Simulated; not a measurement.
# CdS: carrier doping

Take CdS in the zinc blende structure (space group F-43m, No. 216; a = 5.927 Å) as the base.

Carriers are added at fixed cell with a uniform background; the Fermi–Dirac width is that of 300 K.

The values are results of PBE, without spin-orbit coupling, earlier PAW set, not measurements.

Notes on the quantities. Fermi level from band edge: Fermi level relative to the doped band's edge (positive inside the band; to 0.05 eV).

```csv
hole density (10^21 cm⁻³),Fermi level from band edge (eV)
0.5,0.10
1,?
1.5,0.20
10,0.55
```

**Question.** Fit E_F = C n^s, fitted as a line in log–log form (a parabolic band gives s = 2/3) to the rows shown and predict the withheld row.

**Answer.** Least squares on the printed values gives C = 0.15 eV, s = 0.57 (largest residual 0.01 eV); this predicts 0.15 eV, and the run gives 0.15 eV, in agreement.

Carriers are added with a uniform compensating background; total energy and stress of such cells depend on the potential's zero and are not compared; many-body gap narrowing is missing at this level. No phonon test of stability was made.
